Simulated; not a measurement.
Relaxation of the atoms of a (101) slab of BaTiO3 (cut from a parent of space group no. 99; 15 atoms in the cell) at several settings

```yaml
crystal:
  lattice:
    - [3.99038, 0.00000, 0.00000]
    - [0.00000, 5.72319, 0.00000]
    - [0.00000, 0.00000, 17.29730]
  atoms:
    - { symbol: Ba, position: [0.48689, 0.10253, 0.36975] }
    - { symbol: Ba, position: [0.51557, 0.59637, 0.54613] }
    - { symbol: Ba, position: [0.49114, 0.12599, 0.70629] }
    - { symbol: Ti, position: [0.99524, 0.61858, 0.37848] }
    - { symbol: Ti, position: [0.99703, 0.10842, 0.54891] }
    - { symbol: Ti, position: [0.00466, 0.63588, 0.70972] }
    - { symbol: O, position: [0.51673, 0.58824, 0.37506] }
    - { symbol: O, position: [0.01539, 0.83634, 0.29299] }
    - { symbol: O, position: [0.00475, 0.32309, 0.28910] }
    - { symbol: O, position: [0.49561, 0.09556, 0.54724] }
    - { symbol: O, position: [0.99216, 0.33270, 0.46075] }
    - { symbol: O, position: [0.01057, 0.82755, 0.45276] }
    - { symbol: O, position: [0.49536, 0.60950, 0.70423] }
    - { symbol: O, position: [0.98351, 0.84729, 0.62371] }
    - { symbol: O, position: [0.99541, 0.35578, 0.61271] }
```

Base: the program with PBEsol, PAW files made with PBE. Its settings: basis.ecutwfc = 420 eV; kpoints.mp_grid.grid = 4 3 1; hamiltonian.xc = pbesol; hamiltonian.pseudopotentials = {kind: paw} (the program's default PAW files); scf.occupations.method = cold; scf.occupations.width = 0.136 eV.

Each line gives the change from the base single point and the result:

- atoms moved at random; scf.convergence.dr2_threshold: default (1e-07 eV) → 0.001 eV; relax: default → atoms; relax.f_tol: default → 0.03 eV/Å: pressure averaged over the cell with its vacuum -0.24 GPa; largest force (vector length) 0.030 eV/Å; relaxation steps 13; free energy against the base single point -527.5 meV/atom.
- relax: default → atoms: pressure averaged over the cell with its vacuum -0.13 GPa; largest force (vector length) 0.008 eV/Å; relaxation steps 22; free energy against the base single point -527.7 meV/atom.
- atoms moved at random; relax: default → atoms; relax.f_tol: default → 0.1 eV/Å: pressure averaged over the cell with its vacuum -0.26 GPa; largest force (vector length) 0.052 eV/Å; relaxation steps 10; free energy against the base single point -527.4 meV/atom.

The starting cell comes from a database of computed structures (which also holds hypothetical and non-ambient phases and stackings), without a prior relaxation at this level. The slab is cut from that crystal, and its faces are unrelaxed in the base run only; the listed runs relax the atoms in the fixed cell. Its atoms were displaced at random. Spin polarisation is off, so a magnetic state, if there is one, cannot be reached. The two faces of this cut differ, and no dipole correction was used. In the base run, forces exceed 1 eV/Å. Without a gap this mesh is coarse (it stands for a supercell whose shortest in-plane vector is 16 Å).

Keys are those of the program.
